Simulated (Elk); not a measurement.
A self-consistent single point of CaTiS₂ (P-3m1, 4 atoms in the cell) with Elk.

Computed with PBEsol+U, all-electron FP-LAPW, Elk's shipped species files, APW+lo basis with extra local orbitals in Elk 10.2.4.

```
CaTiS2
1.0
    3.64514     0.00000     0.00000
   -1.82257     3.15678     0.00000
    0.00000     0.00000     6.54150
Ca Ti S
1 1 2
Direct
  0.00000   0.00000   0.50000
  0.00000   0.00000   0.00000
  0.33333   0.66667   0.78034
  0.66667   0.33333   0.21966
```

Reference input (self-consistent single point, DFT, PBEsol, all-electron FP-LAPW, Elk's shipped species files, APW+lo basis with extra local orbitals): xctype = 22; rgkmax = 8; stype = 3; swidth = 0.00367493 Ha; ngridk = 7 7 4; gmaxvr = 16 1/bohr; nxlo = 2; lorbcnd = true; rmtscf = 0.98; lmaxi = 2. This run's input differs from it in these lines:

```diff
@@ -30,2 +30,6 @@
 
+dft+u
+  1 1   : dftu, inpdftu
+  2 2  0.110248  0.000000   : is, l, U, J
+
 avec
```

The program printed (abridged):

```
│ Self-consistent loop started │
│ Loop number : 1 │
 total energy                :     -2336.46922979
│ Loop number : 2 │
 total energy                :     -2334.35538474
RMS change in Kohn-Sham potential (target) :   0.4082641912     (  0.1000000000E-05)
Absolute change in total energy (target)   :    2.113845050     (  0.1000000000E-03)
│ Loop number : 3 │
 total energy                :     -2334.22443189
RMS change in Kohn-Sham potential (target) :   0.4107786357     (  0.1000000000E-05)
Absolute change in total energy (target)   :   0.6594141101     (  0.1000000000E-03)
│ Loop number : 4 │
   [... lines left out ...]
Absolute change in total energy (target)   :   0.1415941274E-03 (  0.1000000000E-03)
│ Loop number : 23 │
 total energy                :     -2329.83096646
RMS change in Kohn-Sham potential (target) :   0.1198813385E-05 (  0.1000000000E-05)
Absolute change in total energy (target)   :   0.1436972525E-04 (  0.1000000000E-03)
│ Loop number : 24 │
 total energy                :     -2329.83098716
RMS change in Kohn-Sham potential (target) :   0.4644573610E-06 (  0.1000000000E-05)
Absolute change in total energy (target)   :   0.2429138613E-04 (  0.1000000000E-03)
Convergence targets achieved

│ Loop number : 25 │

Energies :
 Fermi                       :     0.301617636583
 DFT+U                       :     0.110237558365E-01
 total energy                :     -2329.83099720

Density of states at Fermi energy :    57.29086237
 (states/Hartree/unit cell)

Estimated indirect band gap :   0.2589766432E-02
 from k-point      1 to k-point     21
Estimated direct band gap   :   0.1814271708E-01
 at k-point     22

Charges :
 core                        :    40.00000000
 valence                     :    34.00000000
 interstitial                :    6.690448615
 muffin-tins (core leakage)
  species :    1 (Ca)
   atom    1                 :    18.22551167     (  0.3174993246E-07)
  species :    2 (Ti)
   atom    1                 :    20.15227149     (  0.1003476413E-08)
  species :    3 (S)
   atom    1                 :    14.46588411     (  0.9520569677E-04)
   atom    2                 :    14.46588411     (  0.9520569677E-04)
 total in muffin-tins        :    67.30955139
 total calculated charge     :    74.00262049
 total charge                :    74.00000000
 error                       :   0.2620487520E-02

│ Self-consistent loop stopped │
```

The run ended unconverged in the step stress.  The full log also holds: “Warning(gndstate): failed to reach self-consistency after 50 loops”.

The starting cell comes from a database of computed structures (which also holds hypothetical and non-ambient phases and stackings), without a prior relaxation at this level. Spin polarisation is off. The estimated band gaps are only spacings between levels below and above the Fermi energy on this k-mesh, which Elk prints for metals too. With the large density of states at the Fermi energy, they are no sign of an insulator. The U value is a test value, and with U on an open shell several self-consistent states can exist. Values depend on the basis (sphere radii, cutoffs, local orbitals), which need not be converged.
